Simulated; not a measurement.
Cubic perovskite CsPbF3, treated with PBE0 (PAW).

The input as run:

Input:
```yaml
crystal:
  lattice:
    - [4.8651223844, 0.0, 0.0]
    - [0.0, 4.8651223844, 0.0]
    - [0.0, 0.0, 4.8651223844]
  atoms:
    - { symbol: Cs, position: [0.0, 0.0, 0.0] }
    - { symbol: Pb, position: [0.5, 0.5, 0.5] }
    - { symbol: F, position: [0.5, 0.0, 0.5] }
    - { symbol: F, position: [0.0, 0.5, 0.5] }
    - { symbol: F, position: [0.5, 0.5, 0.0] }
basis:
  ecutwfc: 460
  ecutrho_ratio: 4
  xc_grid: 2
kpoints:
  mp_grid: { grid: [6, 6, 6] }
hamiltonian:
  xc: pbe0
  dispersion: none
  pseudopotentials: { kind: paw }
scf:
  occupations: { method: fermi_dirac, width: 0.01 }
  convergence: { dr2_threshold: 0.0000000005 }
output:
  forces: true
  stress: true
  eigenvalues: true
```

Excerpt of the program's output:

```
WARN output.stress: scf.exx.energy_threshold = 1e-6 eV is looser than the 5e-8 eV advised for a stress under a hybrid functional (1e-8 eV for each atom of the …
Crystal: 5 atoms, lattice volume = 115.155 Å³
Basis set: ecut = 460 eV, 2553 PW (Γ), exchange–correlation on 72×72×72 points (8 copies of the dense FFT grid, shifted against one another)
Bands: 27, of which v1, the nominal top of the filled ones, is band 22 counted from 1 (21 counted from 0)
Symmetry: 48 space group operations
Space group: Pm-3m (ITA 221), of the structure as read, at distance tolerance 4.9e-5 Å
k-points: 20 of 216
Functional: x = pbe(κ = 0.804, μ = 0.2195149727645171), c = pbe(β = 0.06672455060314922), warm-up for x = 0.75 pbe(κ = 0.804, μ = 0.2195149727645171) + 0.25 exact, c = pbe(β = 0.06672455060314922)
SCF iter   1: F=—  HF=-20006.508934 eV  |F-HF|=—  |Δ(HF+E_count)|=         —  Δρ=1.05e-3  dr2=5.08e-4
SCF iter   2: F=-20006.509284 eV  HF=-20006.509319 eV  |F-HF|=3.51e-5  |Δ(HF+E_count)|=   3.86e-4  Δρ=5.59e-4  dr2=1.90e-4
Crystal: 5 atoms, lattice volume = 115.155 Å³
Initial density: handed on by an earlier stage of this run
Functional: x = 0.75 pbe(κ = 0.804, μ = 0.2195149727645171) + 0.25 exact, c = pbe(β = 0.06672455060314922)
  ...
Crystal: 5 atoms, lattice volume = 115.155 Å³
SCF iter   5: F=—  HF=-20010.544189 eV  |F-HF|=—  |Δ(HF+E_count)|=   9.19e-9  Δρ=2.20e-6  dr2=3.82e-9
SCF iter   6: F=-20010.544189 eV  HF=-20010.544189 eV  |F-HF|=3.64e-12  |Δ(HF+E_count)|=   1.22e-9  Δρ=9.35e-8  dr2=2.50e-11
SCF 3 converged in 6 iterations: F = -20010.544189 eV  dr2 = 2.50e-11
Free energy (F): -20010.544189 eV
Internal energy: -20010.544189 eV  (E = F + TS)
E sigma→0 (E₀):  -20010.544189 eV
Fermi energy:    6.412821 eV
--- Stress (GPa, compression-positive) ---
        0.000394       0.000000       0.000000
        0.000000       0.000394      -0.000000
        0.000000       0.000000       0.000394
  P = ⅓ Tr σ = 0.0004 GPa (0.004 kbar)
```

The PAW data were made under PBE.

Note: the relaxation could not lower the start's symmetry, so the cell can be a saddle point above a distorted one. Note: the volume lies 6 % above that of the published cell.

It cost around 7 core-minutes (rough) of CPU time.
